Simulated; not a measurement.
## Convergence study of the plane-wave cutoff for PdIn (P4mm, 2 atoms in the cell)

```xyz
2
Lattice="3.2597 0.0000 0.0000 0.0000 3.2597 0.0000 0.0000 0.0000 3.2597" Properties=species:S:1:pos:R:3 pbc="T T T"
In     1.6299     1.6299     1.6799
Pd     0.0000     0.0000     0.0000
```

Computed with PBE, PAW files (plane waves).

Base settings: basis.ecutwfc = 420 eV; kpoints.mp_grid.grid = 10 10 10; hamiltonian.xc = pbe; hamiltonian.pseudopotentials = {kind: paw} (the program's default PAW files); scf.occupations.method = gaussian; scf.occupations.width = 0.1 eV.

The second cell is the first with its lattice scaled by 0.98.

The mesh stays at the base's, so the ladder's end is converged at best in this setting alone.

The first pressure column holds the program's estimate of the finite-basis (Pulay) stress, which hides part of the cutoff error; the other is without it.

Only quantities that move along the ladder and can be compared are tabulated.

The count of work is k-points × plane waves × bands × iterations; it is no time. 

The starting cell has typed, rounded lattice constants, without a prior relaxation at this level. Its lattice was rescaled by up to half a per cent. One atom was moved a little off its site on purpose. Spin polarisation is off. In the base run, with a pressure of about 6 GPa the cell is away from its equilibrium volume at this level.

| basis.ecutwfc | free energy less the last step's (meV/atom) | energy of the compressed cell less the first (meV/atom) | pressure (GPa) | pressure without the Pulay estimate (GPa) | largest difference of a force vector from the last step's (eV/Å) | count of work / last |
|---|---|---|---|---|---|---|
| 145 eV | 51200.21 | -167.85 | -19.57 | -1562.16 | 1.173 | 0.058 |
| 170 eV | 21816.57 | 49.37 | -11.47 | -806.23 | 0.154 | 0.063 |
| 190 eV | 10531.31 | 65.28 | 5.98 | -447.16 | 0.200 | 0.081 |
| 210 eV | 5044.45 | 54.56 | -2.53 | -243.66 | 0.220 | 0.089 |
| 230 eV | 2353.91 | 57.58 | 9.13 | -127.67 | 0.146 | 0.091 |
| 250 eV | 976.74 | 95.03 | 9.08 | -59.21 | 0.006 | 0.11 |
| 295 eV | 109.74 | 64.00 | 5.36 | -5.16 | 0.012 | 0.14 |
| 335 eV | 10.63 | 65.28 | 5.51 | 4.18 | 0.001 | 0.18 |
| 380 eV | 2.23 | 65.08 | 5.52 | 5.48 | 0.001 | 0.23 |
| 420 eV | 1.68 | 65.05 | 5.51 | 5.46 | 0.001 | 0.27 |
| 460 eV | 0.87 | 64.96 | 5.49 | 5.45 | 0.000 | 0.30 |
| 505 eV | 0.45 | 64.89 | 5.49 | 5.47 | 0.000 | 0.36 |
| 565 eV | 0.30 | 64.87 | 5.48 | 5.48 | 0.000 | 0.41 |
| 630 eV | 0.19 | 64.85 | 5.48 | 5.48 | 0.000 | 0.49 |
| 735 eV | 0.09 | 64.85 | 5.48 | 5.48 | 0.000 | 0.62 |
| 840 eV | 0.04 | 64.84 | 5.48 | 5.48 | 0.000 | 0.77 |
| 1010 eV | 0.00 | 64.84 | 5.48 | 5.48 | 0.000 | 1.0 |

Coarsest basis.ecutwfc that holds the pressure within 0.1 GPa of the last step, with all finer ones: 335 eV, at 0.18 of the last step's count of work; the step before is off by 0.12 GPa.

Coarsest basis.ecutwfc that holds the pressure without the Pulay estimate within 1 GPa of the last step, with all finer ones: 380 eV, at 0.23 of the last step's count of work; the step before is off by 1.3 GPa.

Coarsest basis.ecutwfc that holds the energy of the compressed cell less the first within 2 meV/atom of the last step, with all finer ones: 295 eV, at 0.14 of the last step's count of work; the step before is off by 30 meV/atom.

The energy difference between the two cells stays within 1 meV/atom of the last step's from 295 eV on, the total only from 460 eV on: much of the error is common to both cells and cancels.

At the lowest cutoff the pressure without the Pulay estimate lies 1570 GPa under the last step's, the usual sign of Pulay stress in an incomplete plane-wave basis.

Keys are those of the program.
